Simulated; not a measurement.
```xyz
18
Lattice="4.2387 0.0000 0.0000 -2.1194 3.6709 0.0000 0.0000 0.0000 31.1258" Properties=species:S:1:pos:R:3 pbc="T T T"
Hg     0.0000     0.0000    -0.0047
S      0.0000     0.0000     2.5959
Hg     0.0000     2.4472     3.4520
S      0.0000     2.4472     6.0554
Hg     0.0000     0.0000     6.9111
S      0.0000     0.0000     9.5146
Hg     0.0000     2.4472    10.3704
S      0.0000     2.4472    12.9743
Hg     0.0000     0.0000    13.8299
S      0.0000     0.0000    16.4337
Hg     0.0000     2.4472    17.2889
S      0.0000     2.4472    19.8922
Hg     0.0000     0.0000    20.7471
S      0.0000     0.0000    23.3499
Hg     0.0000     2.4472    24.2064
S      0.0000     2.4472    26.8062
Hg     0.0000     4.8945    27.6635
S      0.0000     4.8945    30.2638
```

Level of theory: PBE (plane waves to 420 eV, PAW). No spin–orbit coupling; with elements this heavy it can move edges by tenths of an eV. Its k-point mesh 12×12×2, Fermi–Dirac width 0.01 eV.

This stack holds a planar fault. Which, and at what energy?

1 × E fault in 2H of HgS (in a parent form that need not be the stable one), layers chhhhhhcc; about -16 mJ/m² each.
